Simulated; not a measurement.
What isotropic strain −5.07 % does to SnSe

Base system: SnSe in the rock salt structure (space group Fm-3m, No. 225; a = 6.0604 Å).

Perturbation: the cell is scaled by 0.9493 in all directions; the atoms relax in the strained cell.

Calculations: PBE (plane waves to 420 eV, PAW, without spin-orbit coupling), earlier PAW set. Settings: 9×9×9 k-points, 0.05 eV Fermi–Dirac smearing.

The volume per atom falls by 4.02 Å³ to 23.80 Å³ and the energy rises by 116 meV/atom. The pressure goes from zero to 10.6 GPa and the band gap changes from zero to 0.14 eV (uncertain: the edges found look like a band crossing or inverted bands; the changed cell).

Final structure:

```
SnSe
1.0
    0.00000     2.87658     2.87658
    2.87658     0.00000     2.87658
    2.87658     2.87658     0.00000
Sn Se
1 1
Direct
  0.00000   0.00000   0.00000
  0.50000   0.50000   0.50000
```

Cost of the whole job for the changed cell (relaxation, final SCF and bands): roughly 4 core-seconds.

No phonon test of stability was made. All final runs are without spin polarisation. Gaps under 0.05 eV, about the width of the smearing, are given as zero. The zero or small gap of SnSe can change with the level of theory.

The program is a code for electronic structure.
